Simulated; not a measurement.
Consider the following.

```
Si
1.0
    0.00000     2.69849     2.69849
    2.69849     0.00000     2.69849
    2.69849     2.69849     0.00000
Si
2
Direct
  0.00000   0.00000   0.00000
  0.25000   0.25000   0.25000
```

Level of theory: PBEsol, finite-displacement electron-phonon coupling, linearised Boltzmann equation (plane waves, PAW, scalar-relativistic). Condition of this run: hydrostatic pressure 2 GPa (the target of the relaxation). Geometry: relaxed with this functional, without spin-orbit coupling, then loaded as said.

Question: Predict the intrinsic electron mobility at 300 K.

Answer: 1540 cm²/(V·s).

Scattering by harmonic phonons alone: no impurities, screening or carrier-carrier scattering, bands fixed at 0 K. From a coarser fine mesh the values given move by up to 5 %. The mesh was bound by memory.
